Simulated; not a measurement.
**VN: response to strain**

Base system: VN in the rock salt structure (space group Fm-3m, No. 225; relaxed with 0.1 eV smearing).

```yaml
crystal:
  lattice:
    - [0.00000, 2.05904, 2.05904]
    - [2.05904, 0.00000, 2.05904]
    - [2.05904, 2.05904, 0.00000]
  atoms:
    - { symbol: N, position: [0.00000, 0.00000, 0.00000] }
    - { symbol: V, position: [0.50000, 0.50000, 0.50000] }
```

Cartesian axes are those of the cell as printed.

Strains are applied to the cell and any free atomic positions relax; under biaxial strain the out-of-plane vector relaxes too.

All numbers come from plane-wave PAW DFT at the PBE level (unnamed code 420 eV), spin-orbit coupling left out.

Candidates:
(a) biaxial strain −1.44 %, plane normal [001], relaxed out of plane
(b) tensor shear ε_xy = +0.93 %
(c) isotropic strain +2.08 %

Notes on the quantities. energy relative to the base: free energy F.

Question: Order them by energy relative to the base, highest first.

Answer: (c) isotropic strain +2.08 % (+31 meV/atom), (a) biaxial strain −1.44 %, plane normal [001], relaxed out of plane (+8.2 meV/atom), (b) tensor shear ε_xy = +0.93 % (+1.2 meV/atom)

No phonon test of stability was made. Seeded moments were not kept for the base. All final runs are without spin polarisation.
